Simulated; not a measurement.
**Mg2Ge: response to strain**

The parent structure is Mg$_{2}$Ge in the anti-fluorite structure (space group Fm-3m, No. 225).

```xyz
3
Lattice="0.0000 3.1820 3.1820 3.1820 0.0000 3.1820 3.1820 3.1820 0.0000" Properties=species:S:1:pos:R:3 pbc="T T T"
Ge     0.0000     0.0000     0.0000
Mg     1.5910     1.5910     1.5910
Mg     4.7730     4.7730     4.7730
```

Cartesian axes are those of the cell as printed.

Strains are applied to the cell and any free atomic positions relax; under biaxial strain the out-of-plane vector relaxes too; under stress the whole cell relaxes.

Calculations: PBEsol (PAW; 420 eV plane waves; spin-orbit coupling left out), earlier PAW set.

Notes on the quantities. energy relative to the base: free energy F.

```json
[
 {"case": "base", "band gap": "0.08 eV", "energy relative to the base": "0 meV/atom", "volume per atom": "21.48 Å³"},
 {"case": "biaxial strain +0.69 %, plane normal [001], relaxed out of plane", "band gap": "zero", "energy relative to the base": "+0.8 meV/atom", "volume per atom": "21.72 Å³"},
 {"case": "isotropic strain −5.76 %", "band gap": "zero", "energy relative to the base": "+126 meV/atom", "volume per atom": "17.98 Å³"},
 {"case": "isotropic strain −3.12 %", "band gap": "zero", "energy relative to the base": "+34 meV/atom", "volume per atom": "19.53 Å³"},
 {"case": "isotropic strain −1.25 %", "band gap": "zero", "energy relative to the base": "+5.1 meV/atom", "volume per atom": "20.68 Å³"},
 {"case": "isotropic strain −0.76 %", "band gap": "0.06 eV", "energy relative to the base": "+1.9 meV/atom", "volume per atom": "20.99 Å³"},
 {"case": "uniaxial strain ε_xx = −5.83 %", "band gap": "zero", "energy relative to the base": "+28 meV/atom", "volume per atom": "20.23 Å³"},
 {"case": "uniaxial stress, 8 GPa tension along x", "band gap": "zero", "energy relative to the base": "+48 meV/atom", "volume per atom": "22.82 Å³"},
 {"case": "uniaxial stress, 3 GPa tension along z", "band gap": "zero", "energy relative to the base": "+6.0 meV/atom", "volume per atom": "21.91 Å³"},
 {"case": "uniaxial stress, 1 GPa tension along z", "band gap": "0.06 eV", "energy relative to the base": "+0.6 meV/atom", "volume per atom": "21.62 Å³"}
]
```

Stability under load was not tested beyond the relaxation. All final runs are without spin polarisation. Gaps under 0.05 eV, about the width of the smearing, are given as zero. A zero or small gap of Mg2Ge can be the functional's error rather than a property of the material.
